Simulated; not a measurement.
# The (0001) surface of hcp Os in its 1x1 cell, outermost plane spacing 2.17 Å in the ideal cut

Method: PBE (plane waves to 420 eV, PAW).

Model: 10-atom slab, 19.6 Å thick at the start, 16x16x1 mesh, Fermi-Dirac 0.1 eV, dipole correction, all atoms relaxed; symmetry of the start imposed; no spin, no spin-orbit, no U.

| Quantity | Result |
|---|---|
| surface energy (mean of both faces) | 2.99 J/m² |
| surface energy before relaxation | 3.09 J/m² |
| work function of the top face | 5.29 eV |
| energy released by relaxation | 0.085 eV |
| cost | around 2.3 core-minutes (rough) |
